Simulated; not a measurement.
Base system: Rh in the fcc (Cu type) structure (space group Fm-3m, No. 225).

```
Rh
1.0
    0.00000     1.91503     1.91503
    1.91503     0.00000     1.91503
    1.91503     1.91503     0.00000
Rh
1
Direct
  0.00000   0.00000   0.00000
```

The other end (x = 1) is Bi in the fcc (Cu type) structure (space group Fm-3m, No. 225; a hypothetical phase, not in the database extracts checked): 31.80 Å³/atom, gap zero; this end may not be an ambient phase.

All numbers come from DFT with PBE, PAW potentials and a 420 eV plane-wave cutoff, spin-orbit coupling left out.

Bi replaces a fraction x of Rh; each row is one arrangement (x, atoms in the cell, starting space group or random), fully relaxed.

One change was made to it. Results:

The mixing energy amounts to -0.16 eV/atom (to 0.01 eV only: unlike meshes or grids) (against an end that may be hypothetical); the deviation of the volume from the linear (Vegard-type) interpolation amounts to -10.1 %; the shortest interatomic distance goes up by 0.177 bohr (5.118 bohr → 5.295 bohr).

### Question
What was done to the base?
(A) x(Bi) = 0.75, 4 atoms, C2/m
(B) x(Bi) = 0.75, 4 atoms, P4/mmm
(C) x(Bi) = 0.25, 4 atoms, I4/mmm
(D) x(Bi) = 0.5, 4 atoms, C2/m
(E) x(Bi) = 0.25, 4 atoms, P4/mmm

### Answer
D, x(Bi) = 0.5, 4 atoms, C2/m. For comparison, the deviation of the volume from the linear in the other runs: x(Bi) = 0.25, 4 atoms, P4/mmm gives -7.8 %; x(Bi) = 0.75, 4 atoms, P4/mmm gives -3.3 %; x(Bi) = 0.25, 4 atoms, I4/mmm gives -11.2 %; x(Bi) = 0.75, 4 atoms, C2/m gives +0.1 %.

These are small ordered cells, not random alloys; other orderings at the same x differ. Stability against distortions was not tested. All final runs are without spin polarisation. Bi3Rh and BiRh3 have a high density of states at the Fermi level and may be magnetic at this level. Under x(Bi) = 0.5, 4 atoms, C2/m, x(Bi) = 0.25, 4 atoms, P4/mmm and x(Bi) = 0.75, 4 atoms, C2/m the cell changed shape so far that it is another structure.
